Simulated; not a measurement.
A set of cells, compared by their work function (top / bottom face where they differ).

Cell A: a slab of Al (fcc, Fm-3m) cut along (111), 7 atoms, hexagonal cell of 2.86 Å (7.1 Å²), symmetry P-3m1 within 0.02 Å, 14.0 Å thick under 16 Å of vacuum, in-plane vectors held at the crystal's; planes from bottom to top: Al × 7; all atoms within 0.5 Å of the crystal's sites, in a cell too small to show a reconstruction; spin state with PBE: run without spin, k-point mesh 18×18×1.
```
Al
1.0
    2.85711     0.00000     0.00000
    1.42856     2.47433     0.00000
    0.00000     0.00000    29.99694
Al
7
Direct
  0.00000   0.00000   0.26664
  0.33333   0.33333   0.34499
  0.66667   0.66667   0.42212
  0.00000   0.00000   0.50000
  0.33333   0.33333   0.57788
  0.66667   0.66667   0.65501
  0.00000   0.00000   0.73336
```

Cell B: a slab of Mg (hcp, P6₃/mmc) cut along (0001), 7 atoms, hexagonal cell of 3.19 Å (8.8 Å²), symmetry P-6m2 within 0.02 Å, 15.6 Å thick under 16 Å of vacuum, in-plane vectors held at the crystal's; planes from bottom to top: Mg × 7; all atoms within 0.5 Å of the crystal's sites, in a cell too small to show a reconstruction; spin state with PBE: run without spin, k-point mesh 16×16×1.
```yaml
crystal:
  lattice:
    - [3.19498, 0.00000, 0.00000]
    - [1.59749, 2.76694, 0.00000]
    - [0.00000, 0.00000, 31.61856]
  atoms:
    - { symbol: Mg, position: [0.00000, 0.00000, 0.25262] }
    - { symbol: Mg, position: [0.66667, 0.66667, 0.33586] }
    - { symbol: Mg, position: [0.00000, 0.00000, 0.41819] }
    - { symbol: Mg, position: [0.66667, 0.66667, 0.50000] }
    - { symbol: Mg, position: [0.00000, 0.00000, 0.58181] }
    - { symbol: Mg, position: [0.66667, 0.66667, 0.66414] }
    - { symbol: Mg, position: [0.00000, 0.00000, 0.74738] }
```

Plane-wave PAW calculations with the program, its PAW set soft_1, cutoff 420 eV, 500 eV for r2SCAN. The structures are at rest with PBE, within the held lattices; other levels are single points on them. Neutral cells; Fermi-Dirac smearing of at most 0.10 eV in the solids, energies taken to zero width. The lattices are those relaxed with PBE, so at other levels the solids can be strained, which adds to the spread. Cells are local rest points, mostly with their start's symmetry. No correction for cell size. A dispersion term ran beside these levels; it doesn't touch the electrons. Vacuum level less Fermi level; the slabs are metallic.

Question: What does PBE give for the work function (top / bottom face where they differ) of each cell (eV)?

Answer: 
```csv
system,PBE
A,4.04
B,3.68
```

With PBE the top face's value of A exceeds that of B by 0.36 eV.

Question: How do the other levels compare?

Answer: 
```csv
system,r2SCAN
A,4.08
B,3.78
```

With r2SCAN the top face's value of A exceeds that of B by 0.3 eV.
